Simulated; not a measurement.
# How far PBE and r2SCAN part for Ba, Ba → Ca

Base system: Ba in the bcc (W type) structure (space group Im-3m, No. 229; a = 5.020 Å).

(Cell as relaxed with PBE.)

Levels (PAW): PBE (420 eV, no SOC); r2SCAN (500 eV, no spin-orbit coupling).

Each level relaxes its own structure.

| base | PBE | r2SCAN |
|---|---|---|
| volume per atom | 63.25 Å³ | 65.11 Å³ |
| lattice parameter a | 5.020 Å | 5.069 Å |
| band gap | zero | zero |

Modification: full substitution Ba → Ca, then cell and atoms are relaxed.

```json
[
 {"quantity": "shortest interatomic distance", "PBE": "3.797 Å", "r2SCAN": "[?]"},
 {"quantity": "band gap", "PBE": "zero", "r2SCAN": "[?]"}
]
```

Problem. Predict the r2SCAN column.

Solution. 
- shortest interatomic distance, r2SCAN: 3.832 Å
- band gap, r2SCAN: zero

PBE's shortest interatomic distance lies 0.035 Å below r2SCAN's (0.9 %); the two agree on the band gap. Neither level is exact; r2SCAN is the comparison here, not a measurement.

No phonon test of stability was made. This is not the structure that Ca has at room temperature and ambient pressure.
